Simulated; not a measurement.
Start from ZnSnP₂ in the chalcopyrite structure (space group I-42d, No. 122; a = 5.702 Å, c = 11.436 Å). Axes: x, y, z lie along a, b, c of the conventional cell.

(Cell as relaxed with PBE.)

Levels (PAW): PBE (420 eV, without spin-orbit coupling); r2SCAN (500 eV, no spin-orbit coupling).

Each level relaxes its own structure.

| base | PBE | r2SCAN |
|---|---|---|
| volume per atom | 23.24 Å³ | 22.60 Å³ |
| lattice parameter a | 5.702 Å | 5.650 Å |
| band gap | 0.68 eV | 1.25 eV |

Perturbation: the symmetric strain tensor [-0.0132 0.0077 -0.0096; 0.0077 0.0064 -0.0039; -0.0096 -0.0039 0.0014]; the atoms relax in the strained cell.

```csv
quantity,PBE,r2SCAN
"stress (xx, yy, zz, yz, xz, xy; compression positive)","(0.95, -0.06, 0.22, 0.40, 1.00, -0.79) GPa","(1.08, -0.05, 0.26, 0.45, 1.13, -0.89) GPa"
gap character,direct at Γ,direct at Γ
energy relative to the base (free energy F),+3.4 meV/atom,+3.7 meV/atom
```

PBE's energy relative to the base lies 0.3 meV/atom below r2SCAN's; the two agree on the gap character. Neither level is exact; r2SCAN is the comparison here, not a measurement.

Gaps are read on the SCF mesh and a high-symmetry path. Whether these cells are dynamically stable was not tested. k-point labels follow each cell's own Brillouin zone.
